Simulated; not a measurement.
A set of cells, compared by their Bader charge of Sn.

Cell A: a slab of Zr (hcp, P6₃/mmc) cut along (0001), 37 atoms, hexagonal cell of 9.69 Å (81.3 Å²), symmetry P3m1 within 0.02 Å, 9.8 Å thick under 16 Å of vacuum, in-plane vectors held at the crystal's; planes from bottom to top: Zr9 × 4 | Sn, its two faces unlike (dipole correction applied); added, foreign or displaced atoms, above the top plane: Sn bound to 3 Zr at 2.98 Å; spin state with PBE: run without spin, k-point mesh 5×5×1.
```
CELL_PARAMETERS angstrom
      9.69183     0.00000     0.00000
      4.84591     8.39337     0.00000
      0.00000     0.00000    26.10779
ATOMIC_POSITIONS crystal
  Zr 0.89078 0.22128 0.30908
  Zr 0.22128 0.22128 0.30908
  Zr 0.55682 0.21968 0.30956
  Zr 0.88885 0.55564 0.31099
  Zr 0.21968 0.55682 0.30956
  Zr 0.55682 0.55682 0.30956
  Zr 0.88885 0.88885 0.31099
  Zr 0.22128 0.89078 0.30908
  Zr 0.55564 0.88885 0.31099
  Zr 0.99966 0.99966 0.40353
  Zr 0.33401 0.99966 0.40353
  Zr 0.66705 0.99924 0.40492
  Zr 0.99966 0.33401 0.40353
  Zr 0.33323 0.33323 0.40177
  Zr 0.66688 0.33323 0.40177
  Zr 0.99924 0.66705 0.40492
  Zr 0.33323 0.66688 0.40177
  Zr 0.66705 0.66705 0.40492
  Zr 0.89299 0.22017 0.50383
  Zr 0.22017 0.22017 0.50383
  Zr 0.55693 0.21947 0.50482
  Zr 0.88943 0.55447 0.51019
  Zr 0.21947 0.55693 0.50482
  Zr 0.55693 0.55693 0.50482
  Zr 0.88943 0.88943 0.51019
  Zr 0.22017 0.89299 0.50383
  Zr 0.55447 0.88943 0.51019
  Zr 0.00267 0.00267 0.60126
  Zr 0.32799 0.00267 0.60126
  Zr 0.66382 0.00569 0.60403
  Zr 0.00267 0.32799 0.60126
  Zr 0.33095 0.33095 0.59687
  Zr 0.67144 0.33095 0.59687
  Zr 0.00569 0.66382 0.60403
  Zr 0.33095 0.67144 0.59687
  Zr 0.66382 0.66382 0.60403
  Sn 0.44444 0.44444 0.68448
```

Cell B: a slab of Zr (hcp, P6₃/mmc) cut along (0001), 37 atoms, hexagonal cell of 9.69 Å (81.3 Å²), symmetry Cm within 0.02 Å, 9.7 Å thick under 16 Å of vacuum, in-plane vectors held at the crystal's; planes from bottom to top: Zr9 × 3 | Zr8Sn | Zr, its two faces unlike (dipole correction applied); added, foreign or displaced atoms: Sn in place of one Zr of the top full plane, and above that plane an added Zr bound to 3 Zr at 2.78–3.36 Å and to the Sn, which is nearer than the farthest of these Zr; spin state with PBE: run without spin, k-point mesh 5×5×1.
```xyz
37
Lattice="9.6918 0.0000 0.0000 4.8459 8.3934 0.0000 0.0000 0.0000 25.8568" Properties=species:S:1:pos:R:3 pbc="T T T"
Zr     9.7102     1.8546     8.1514
Zr     3.2316     1.8637     8.0762
Zr     6.5206     1.8594     8.0852
Zr    11.3344     4.6315     8.1034
Zr     4.8851     4.6404     8.0656
Zr     8.1113     4.6144     8.0852
Zr    12.9633     7.4529     8.1034
Zr     6.4630     7.4607     8.0762
Zr     9.7035     7.4540     8.1181
Zr     0.0188    -0.0160    10.5815
Zr     3.2333    -0.0015    10.5152
Zr     6.4960    -0.0173    10.5272
Zr     1.6386     2.7895    10.5815
Zr     4.8747     2.7517    10.4827
Zr     8.0863     2.7921    10.6069
Zr     3.2546     5.5818    10.5107
Zr     6.5155     5.5937    10.4827
Zr     9.7242     5.5741    10.5272
Zr     9.6734     1.8758    13.3147
Zr     3.1953     1.8265    13.1781
Zr     6.5539     1.8209    13.1880
Zr    11.3661     4.6553    13.2776
Zr     4.8314     4.6713    13.0303
Zr     8.1612     4.6049    13.1880
Zr    12.9586     7.4135    13.2776
Zr     6.4771     7.5107    13.1781
Zr     9.6688     7.4741    13.2696
Zr    -0.0425     0.0455    15.7403
Zr     3.2184     0.0070    15.7025
Zr     6.5161     0.0465    15.6893
Zr     1.5547     2.8119    15.7403
Zr     4.8965     2.8199    15.4544
Sn     8.0151     2.8332    16.0695
Zr     3.3777     5.5106    15.7641
Zr     6.4674     5.5407    15.4544
Zr     9.6791     5.5248    15.6893
Zr     5.7317     4.1516    17.7455
```

Plane-wave PAW calculations with the program, its default PAW set, cutoff 420 eV. The structures are at rest with PBE, within the held lattices. Neutral cells; Fermi-Dirac smearing of at most 0.10 eV in the solids, energies taken to zero width. Larger cells are relaxed from a start prepared with the learned potential CHGNet, on a coarser mesh till forces fall under 0.03 eV/Å, which some starts already meet. Cells are local rest points, mostly with their start's symmetry. Spin-orbit coupling is left out. Values are for these cell sizes. A dispersion term ran beside these levels; it doesn't touch the electrons. Electrons of density maxima off the nuclei are shared among the atoms. Mean over the atoms, with the range where they differ; positive means electrons lost.

Q: What does PBE give for the Bader charge of Sn of each cell (e)?

A: 
| cell | PBE |
|---|---|
| A | -0.72 |
| B | -1.17 |

With PBE the value of A exceeds that of B by 0.45 e.
